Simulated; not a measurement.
## Co3W (space group P6_3/mmc, No. 194; weakly magnetic (sensitive to the mesh))

Co$_{3}$W is taken in the hexagonal space group P6₃/mmc (No. 194), Pearson symbol hP8. Cell: a = b = 5.0456 Å, c = 4.0446 Å, α = β = 90.00°, γ = 120.00°. Co on 6h sees 6 Co at 2.448–2.467 Å and 2 Co at 2.598 Å and 4 W at 2.518–2.523 Å (anticuboctahedral). W on 2c is coordinated by 12 Co at 2.518–2.523 Å (anticuboctahedral). (Neighbours: up to the widest gap in distance over summed covalent radii, below 1.35, at either atom.)

The values are results of DFT with PBEsol, PAW potentials and a 420 eV plane-wave cutoff, scalar-relativistic without spin-orbit coupling, not measurements. Γ-centred 11×11×12 mesh, Fermi–Dirac width 0.05 eV.

| Item | Result |
|---|---|
| Volume per atom | 11.15 Å³ |
| Density | 13.43 g/cm³ |
| Band gap | zero |
| Magnetic state | weakly magnetic (sensitive to the mesh) |
| Total energy | -6384.023 eV/atom (σ→0; compares only within this code and set-up) |

Other magnetic orders, which the real material may have, were not ruled out. Stability against distortions was not tested. Seeded moments were not kept for the base.
